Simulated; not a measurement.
GaN under a change: H interstitial (started 1.77 Å from the nearest host atom)

Take a 24-atom supercell of GaN in the wurtzite structure (space group P6_3mc, No. 186; a = 3.1827 Å, c = 5.1857 Å) at its relaxed geometry as the base.

Modification: one H atom is added in an open site, starting 1.77 Å from the nearest host atom, atoms relaxed at fixed cell.

All numbers come from PBEsol/PAW, scalar-relativistic without spin-orbit coupling, earlier PAW set. k-mesh 4×4×4 (Γ-centred); smearing 0.01 eV (Fermi–Dirac).

```tsv
quantity	base	changed	shift
pressure	0.0 GPa	1.7 GPa	+1.7 GPa
gap of the supercell	1.88 eV	0.24 eV	-1.64 eV
total moment of the cell	–	1.0 μB	–
largest displacement of a host atom from its site in the perfect cell	–	0.03 Å	–
final site of the added atom	–	3 Ga at 2.01 Å (trigonal pyramidal)	–
```

Cost of the whole job for the changed cell (relaxation, final SCF and bands): very roughly 22 core-minutes.

GaN itself is non-magnetic; the neutral H atom brings an odd electron, which is left unpaired here. The cell is small, so the values are those of an ordered compound at a high defect concentration; dilute-limit values will differ. The cell with the added atom has no symmetry (P1) to hold the atom in place, but other starting sites aren't compared here, so a lower one may exist. Where the two band edges lie in opposite spin channels, the gap is a spin-flip gap. The defect cell is spin-polarised and ends with 1.0 μB.
